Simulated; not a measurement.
## Band offsets of KBr against NaI

Offsets in eV, KBr less NaI, by the potential line-up in superlattices of n layers of NaI and m of KBr; lattices are PBE's; HSE06 edges stand on the PBE line-up; where a layer carries a field, the mean of both interfaces. Materials are held in the type named, stable or not.

Levels used, each named beside its values: PBE (plane waves to 420 eV, PAW); HSE06 (plane waves to 420 eV, PAW). Geometries and values that name no level are of the first. Scalar-relativistic, without spin–orbit coupling; PBE gaps are too small against experiment; with elements this heavy it can move edges by tenths of an eV. HSE06 ran on meshes of its own (4×4×3, 4×3×5, 4×3×4); its edges and gaps are taken over the mesh and over extra points off it, mostly where PBE has its edges.

| type and plane | in-plane lattice | n/m | interfaces | ΔEv PBE | ΔEc PBE | ΔEv HSE06 | ΔEc HSE06 |
|---|---|---|---|---|---|---|---|
| (1) rock salt (001) | KBr | 6/6 | plain | -1.05 | -0.20 | -1.22 | -0.23 |
| (2) rock salt (001) | NaI | 6/6 | plain | -1.02 | -0.17 | -1.19 | -0.20 |
| (3) rock salt (110) | KBr | 7/7 | plain | -1.05 | -0.13 | -1.23 | -0.16 |
| (4) rock salt (110) | NaI | 7/7 | plain | -0.99 | -0.23 | -1.16 | -0.26 |
